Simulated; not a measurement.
A 65-atom cell of Be on the B site + 1 H in zinc-blende BP, charge 0, off equilibrium (a step of a relaxation). Method: PBE, PAW (plane waves to 420 eV). 2×2×2 shifted k-points, no spin polarisation. The relaxation began from host sites, with small random moves. Other starts of this defect can end lower.

```
65
Lattice="9.097 0.000 0.000 0.000 0.000 -9.097 0.000 9.097 0.000" Properties=species:S:1:pos:R:3 pbc="T T T"
Be     0.041    -0.091    -0.068
B     -0.016     2.287    -2.283
B      2.269     2.286    -0.002
B      2.300    -0.007    -2.304
P      1.122     3.417    -1.136
P      1.136     1.132    -3.406
P      3.404     1.135    -1.137
P      3.406     3.417    -3.405
B     -0.004     4.557     0.005
B      0.006     6.806    -2.291
B      2.296     6.800    -0.010
B      2.269     4.549    -2.269
P      1.220     7.891    -1.214
P      1.131     5.674    -3.417
P      3.422     5.669    -1.133
P      3.425     7.959    -3.430
B     -0.007     0.001    -4.537
B     -0.006     2.320    -6.774
B      2.270     2.280    -4.539
B      2.269    -0.008    -6.806
P      1.137     3.436    -5.658
P      1.178     1.216    -7.877
P      3.405     1.139    -5.676
P      3.407     3.415    -7.952
B     -0.008     4.548    -4.537
B     -0.017     6.799    -6.803
B      2.268     6.822    -4.548
B      2.270     4.554    -6.818
P      1.122     7.949    -5.677
P      1.133     5.690    -7.955
P      3.408     5.687    -5.680
P      3.403     7.954    -7.959
B      4.543    -0.006     0.004
B      4.538     2.278    -2.268
B      6.796     2.297    -0.001
B      6.792    -0.002    -2.281
P      5.667     3.424    -1.132
P      5.669     1.138    -3.417
P      7.892     1.193    -1.183
P      7.953     3.419    -3.413
B      4.537     4.542     0.005
B      4.542     6.820    -2.275
B      6.792     6.798     0.009
B      6.817     4.554    -2.269
P      5.679     7.953    -1.130
P      5.681     5.688    -3.406
P      7.949     5.689    -1.133
P      7.953     7.958    -3.402
B      4.545    -0.001    -4.554
B      4.542     2.271    -6.819
B      6.815     2.280    -4.542
B      6.812    -0.010    -6.801
P      5.674     3.413    -5.678
P      5.675     1.135    -7.962
P      7.955     1.134    -5.672
P      7.954     3.428    -7.955
B      4.542     4.553    -4.542
B      4.540     6.822    -6.818
B      6.820     6.824    -4.540
B      6.810     4.553    -6.809
P      5.677     7.962    -5.677
P      5.664     5.672    -7.957
P      7.954     5.674    -5.667
P      7.908     7.900    -7.912
H     -0.341     1.019     0.686
```

Question: Which atoms (counted from 1) feel the largest forces, and how much energy is released by the end of this relaxation?

Answer: 
```tsv
atom	Fx	Fy	Fz	size (eV/Å)
Be1	-0.92	0.04	0.22	0.95
H65	0.80	0.00	-0.31	0.86
P22	0.13	0.24	0.19	0.33
P39	0.03	-0.28	-0.04	0.28
P13	0.25	0.09	-0.04	0.27
B20	-0.09	-0.22	0.06	0.24
```
Relaxation lowers the energy by 0.32 eV.
